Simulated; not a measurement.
Results of Hartree–Fock (plane waves, PAW) for rock-salt ZnO (high-pressure phase).

Run with plane-wave cutoff 460 eV, 10×10×10 k mesh, Fermi–Dirac smearing 0.01 eV, scalar-relativistic PAW data made under PBE.

The volume scan:

```tsv
V (Å³/atom)	E − E_lowest (meV/atom)	P (GPa)
9.385	16.10	10.99
9.632	3.78	5.09
9.741	1.10	2.72
9.879	0.00	-0.08
10.126	3.65	-4.60
10.373	13.87	-8.57
```

Question: Fit the third-order Birch–Murnaghan equation and give B0 and B′.

Answer: V0 = 9.876 Å³/atom, B0 = 194 GPa, B′ = 4.3 (fit to the energies at full precision).

Note: the relaxation could not lower the start's symmetry, so the cell can be a saddle point above a distorted one.

Computing time: around 20 core-minutes (rough).

The program is a code for electronic structure.
